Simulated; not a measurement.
Start from ZnS in the zinc blende structure (space group F-43m, No. 216; a = 5.443 Å). Axes: x, y, z lie along the cube axes.

Method: PBE/PAW, no SOC.

For the base:

- Electron mass: 0.17 mₑ (at Γ)
- Band gap: 2.02 eV

One thing is altered: biaxial strain +2.50 %, plane normal [001], relaxed out of plane (Cartesian); in-plane vectors clamped, the third vector and the atoms free.

How does this affect the electron mass?

The electron mass becomes 0.16 mₑ (at Γ) (base: 0.17 mₑ (at Γ)).

Estimate the effect on the band gap.

The band gap falls by 0.204 eV, from 2.02 eV to 1.81 eV.

Estimate the effect on the out-of-plane strain.

The out-of-plane strain amounts to -2.92 %.

Masses are band curvatures over ±0.01 Å⁻¹ around the edge. No phonon test of stability was made.
